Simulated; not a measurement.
## BN: point defects

Start from a 24-atom supercell of BN in the zinc blende structure (space group F-43m, No. 216) at its relaxed geometry.

```xyz
24
Lattice="0.0000 3.6051 3.6051 3.6051 -3.6051 3.6051 3.6051 3.6051 0.0000" Properties=species:S:1:pos:R:3 pbc="T T T"
N      2.7038     2.7038     2.7038
N      0.9013     0.9013     2.7038
N      4.5064     2.7038     4.5064
N      2.7038     0.9013     4.5064
N      6.3090     2.7038     6.3090
N      4.5064     0.9013     6.3090
N      2.7038     4.5064     4.5064
N      0.9013     2.7038     4.5064
N      4.5064     0.9013     2.7038
N      2.7038    -0.9013     2.7038
N      6.3090     0.9013     4.5064
N      4.5064    -0.9013     4.5064
B      0.0000     0.0000     0.0000
B      1.8026     1.8026     0.0000
B      1.8026     0.0000     1.8026
B      3.6051     1.8026     1.8026
B      3.6051     0.0000     3.6051
B      5.4077     1.8026     3.6051
B      0.0000     1.8026     1.8026
B      1.8026     3.6051     1.8026
B      1.8026     1.8026     3.6051
B      3.6051     3.6051     3.6051
B      3.6051     1.8026     5.4077
B      5.4077     3.6051     5.4077
```

One neutral defect a cell, atoms relaxed at fixed cell.

The values are results of PBEsol (PAW; 420 eV plane waves; spin-orbit coupling left out), earlier PAW set, not measurements.

| change | total moment of the cell | largest displacement of a host atom from its site in the perfect cell | pressure |
|---|---|---|---|
| perfect supercell | – | – | 0.0 GPa |
| B on a N site (antisite) | [?] | [?] | [?] |
| B vacancy, symmetric start | 1.1 μB | 0.14 Å | 2.5 GPa |
| N vacancy | 0.0 μB | 0.10 Å | -2.2 GPa |
| Ru on a B site, symmetric start | 0.0 μB | 0.47 Å | 35.4 GPa |
| H interstitial (started 1.47 Å from the nearest host atom), symmetric start | 0.0 μB | 0.03 Å | 7.1 GPa |

Complete the table.


- B on a N site (antisite), total moment of the cell: 0.3 μB
- B on a N site (antisite), largest displacement of a host atom from its site in the perfect cell: 0.12 Å
- B on a N site (antisite), pressure: 11.0 GPa

Other magnetic orders, which the real material may have, were not ruled out. The cell is small, so the values are those of an ordered compound at a high defect concentration; dilute-limit values will differ. All five defect cells have partly filled bands, hence the fractional moments, and the zero moments of the N vacancy, Ru and H cells despite their odd electron counts; an isolated neutral defect with an odd electron count keeps an unpaired electron. The k-mesh was chosen for an insulator and is coarse for such cells, so small moments are uncertain. Defects with a symmetric start kept the site's symmetry and may sit on a saddle; the others started slightly shaken. The N vacancy, Ru on a B site and the H interstitial ended without a moment; B on a N site kept only a small one.
